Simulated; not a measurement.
## Alloy series in CdS

Base system: CdS in the wurtzite structure (space group P6_3mc, No. 186; a = 4.196 Å, c = 6.830 Å).

The other end (x = 1) is ZnS in the wurtzite structure (space group P6_3mc, No. 186): 20.18 Å³/atom, gap 2.08 eV.

Zn replaces a fraction x of Cd; each row is one arrangement (x, atoms in the cell, starting space group or random), fully relaxed.

All numbers come from PBE (PAW; 420 eV plane waves; no spin-orbit coupling).

| Zn fraction x | volume per atom (Å³/atom) |
|---|---|
| 0 | 26.036 |
| 0.333 (Cm, 12 atoms) | 23.980 |
| 0.333 (R3, 12 atoms) | 23.947 |
| 0.667 (Cm, 12 atoms) | 22.032 |
| 0.75 (P3m1, 8 atoms) | 21.557 |
| 0.833 (R3, 12 atoms) | ? |
| 1 | 20.183 |

Fit V(x) = (1 − x) V(0) + x V(1) − b x(1 − x) with the ends held (b = 0 is Vegard's rule) to the rows shown and predict the withheld row.

Least squares on the printed values gives b = 0.51 Å³/atom, against 21.160 Å³/atom from the straight line alone (largest residual 0.026 Å³/atom); this predicts 21.089 Å³/atom, and the run gives 21.069 Å³/atom, 0.020 lower.

These are small ordered cells, not random alloys; other orderings at the same x differ. Whether these cells are dynamically stable was not tested.
